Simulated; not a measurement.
Adsorption energy and surface dipole of F on the 1x1 (100) surface of rock-salt TiC (cut with top plane C + Ti), one in a 2x2 cell, started at the site 'top Ti', worked from the runs' numbers; total energies count from the potentials' own zero.

Host crystal: rock-salt TiC, a metal or without a clear band gap (PBE).

Level of theory: PBE (plane waves to 420 eV, PAW).

Slab: 33 atoms, 6.6 Å thick at the start under the adsorbate (thin: gaps and levels are the slab's own); k 5x5x1, smearing 0.1 eV, dipole-corrected; 16 atoms held, the rest relaxed; start symmetry kept, larger cells not searched; no spin, no spin-orbit, no U, no dispersion correction. At the end it is bonded to Ti. In PBE it is, or lies within 0.03 eV of, the lowest of the starts that converged.

```json
[
 {"quantity": "slab with the adsorbate", "value": "-44837.018 eV"},
 {"quantity": "clean slab, same cell and mesh", "value": "-44028.594 eV"},
 {"quantity": "reference, ½ F2(g)", "value": "-805.593 eV"},
 {"quantity": "area of the cell", "value": "37.55 Å²"},
 {"quantity": "change of the step from the bottom to the top vacuum level", "value": "1.609 eV"}
]
```

### Question
What is the adsorption energy against this reference?

### Answer
E(slab + adsorbate) − E(slab) − E(reference) = -2.83 eV, so in this state the adsorbate is more stable than in the reference, at a coverage of 2.66 a nm².

### Question
What dipole does adsorption add to the slab along the outward normal (Helmholtz relation, ε₀ = 0.005526 e/(V·Å))?

### Answer
p = −ε₀·A·ΔV = -0.334 e·Å = -1.60 D; its negative end points to the vacuum, which raises the vacuum level.
